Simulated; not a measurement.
# LiGaO2 (R-3m, No. 166, 4 atoms in the primitive rhombohedral cell, a and c given for the larger hexagonal cell; start mp-8002; the layered high-pressure phase, not the orthorhombic Pna2₁ phase found at ambient pressure): properties by level of theory

| level (code) | lattice constant a (Å) | c axis length (Å) |
|---|---|---|
| LDA | ? | ? |
| PBE | 2.947 | 14.623 |
| PBEsol | 2.913 | 14.433 |
| PBE-D3(BJ) | 2.921 | 14.377 |
| PBE-D4 | ? | 14.391 |

### Question
What belongs in the gaps?

### Answer

- LDA, lattice constant a (Å): 2.881
- LDA, c axis length (Å): 14.174
- PBE-D4, lattice constant a (Å): 2.924

Caveats: the relaxation could not lower the start's symmetry, so the cell can be a saddle point above a distorted one (LDA, PBE, PBEsol, PBE-D3(BJ), PBE-D4). The program's density-functional and Hartree–Fock values are scalar-relativistic unless marked +SOC, with PAW data made under PBE.

Static lattice: no zero-point or thermal effects.

A start named mp-… is a Materials Project structure, which need not be a measured phase.
